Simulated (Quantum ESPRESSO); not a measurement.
Short convergence ladders for a (001) slab of W2C (cut from a parent of space group no. 164; 6 atoms in the cell)

```yaml
crystal:
  lattice:
    - [3.06084, 0.00000, 0.00000]
    - [-1.53042, 2.65076, 0.00000]
    - [0.00000, 0.00000, 21.03081]
  atoms:
    - { symbol: W, position: [0.33333, 0.66667, 0.33285] }
    - { symbol: W, position: [0.66667, 0.33333, 0.44537] }
    - { symbol: C, position: [0.00000, 0.00000, 0.38911] }
    - { symbol: W, position: [0.33333, 0.66667, 0.55463] }
    - { symbol: W, position: [0.66667, 0.33333, 0.66716] }
    - { symbol: C, position: [0.00000, 0.00000, 0.61089] }
```

Base method: PBE, GBRV 1.5 ultrasoft (PBE) pseudopotentials (plane waves; Quantum ESPRESSO 7.5).

Base settings: ecutwfc = 40 Ry; ecutrho = 320 Ry; occupations = smearing; smearing = fermi-dirac; degauss = 0.0073499 Ry; mixing_mode = local-TF; potentials = {W: w_pbe_v1.2.uspp.F.UPF, C: c_pbe_v1.2.uspp.F.UPF}; K_POINTS = automatic 6 6 1 0 0 0; conv_thr = 1e-09 Ry; mixing_beta = 0.2.

The count of work is k-points × plane waves × bands × iterations; it is no time. Core times come from one kind of shared machine, to one figure; runs under 30 s give none.

**The vacuum**

The mesh stays at the base's, so the ladder's end is converged at best in this setting alone.

Only quantities that move along the ladder and can be compared are tabulated.

| vacuum between outermost atoms (Å) | free energy less the last step's (meV/atom) | largest difference of a force vector from the last step's (eV/Å) | count of work / last | core time / last (rough) |
|---|---|---|---|---|
| 3.0 | -339.98 | 2.175 | 0.20 | 0.2 |
| 5.0 | -8.34 | 0.146 | 0.17 | 0.2 |
| 7.0 | 0.48 | 0.018 | 0.24 | 0.2 |
| 14.0 | 0.25 | 0.001 | 0.41 | 0.5 |
| 30.0 | 0.00 | 0.000 | 1.0 | 1 |

Smallest vacuum between outermost atoms (Å) that holds the forces within 0.005 eV/Å of the last step, with all finer ones: 14.0, at 0.41 of the last step's count of work; the step before is off by 0.018 eV/Å.

Smallest vacuum between outermost atoms (Å) that holds the free energy within 2 meV/atom of the last step, with all finer ones: 7.0, at 0.24 of the last step's count of work and about 0.2 of the last step's time; the step before is off by 8.3 meV/atom.

**The plane-wave cutoff**

Moved along: ecutrho.

The mesh stays at the base's, so the ladder's end is converged at best in this setting alone.

Only quantities that move along the ladder and can be compared are tabulated.

| ecutwfc | free energy less the last step's (meV/atom) | largest difference of a force vector from the last step's (eV/Å) | count of work / last | core time / last (rough) |
|---|---|---|---|---|
| 20 Ry | 1091.70 | 0.204 | 0.16 | 0.1 |
| 28 Ry | 141.74 | 0.020 | 0.24 | 0.2 |
| 40 Ry | 51.71 | 0.010 | 0.52 | 0.6 |
| 60 Ry | 0.00 | 0.000 | 1.0 | 1 |

Coarsest ecutwfc that holds the forces within 0.005 eV/Å: not settled: the last two steps still differ by 0.010 eV/Å, over half the tolerance, so the ladder does not show it.

Coarsest ecutwfc that holds the free energy within 5 meV/atom: not settled: the last two steps still differ by 52 meV/atom, over half the tolerance, so the ladder does not show it.

On the base run: the starting cell comes from a database of computed structures (which also holds hypothetical and non-ambient phases and stackings), without a prior relaxation at this level. The slab is cut from that crystal, and its faces are unrelaxed. Its lattice was rescaled by up to half a per cent. Spin polarisation is off. Without a gap this mesh is coarse (it stands for a supercell whose shortest in-plane vector is 18 Å).
